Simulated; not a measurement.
C (lonsdaleite, hexagonal diamond, P6_3/mmc), r2SCAN, rigid bands: Condition of this run: uniaxial stress along c of -44 GPa (compression positive) (the target of the relaxation). band gap 3.74 eV, N_c = 1.21e19 cm⁻³ and N_v = 1.98e19 cm⁻³ at 300 K, conductivity masses along z (a = (2.50, 0.00, 0.00) Å; b = (-1.25, 2.16, 0.00) Å; c = (0.00, 0.00, 4.32) Å) of 0.288 mₑ (electrons) and 0.783 mₑ (holes). Take k_BT = 0.02585 eV.

### Question
What thermal injection velocity √(2k_BT/πm) limits a ballistic channel along the direction named?

### Answer
1.00e7 cm/s for electrons and 6.08e6 cm/s for holes, a ratio of √(m_h/m_e) = 1.65, for dilute carriers.

### Question
What built-in voltage has an abrupt junction with N_A = 1e17 and N_D = 1e18 cm⁻³, all dopants ionised?

### Answer
V_bi = E_g/e − (k_BT/e) ln(N_c N_v/(N_A N_D)) = 3.74 − 0.02585 × 7.78 = 3.54 V. It follows the computed gap one for one.

### Question
Find the intrinsic carrier density and the intrinsic Fermi level.

### Answer
n_i = √(N_c N_v) exp(−E_g/2k_BT) = 1.55e19 × exp(−72.33) = 6.0e-13 cm⁻³. The level lies (k_BT/2) ln(N_v/N_c) = 6 meV from mid-gap (positive towards the conduction band). Each 0.1 eV added to the gap lowers n_i by a factor of 6.9.

Rigid, parabolic bands with the computed gap; masses take one relaxation time for all states. Spin-orbit coupling is left out. Geometry: cell and atoms relaxed with PBEsol.
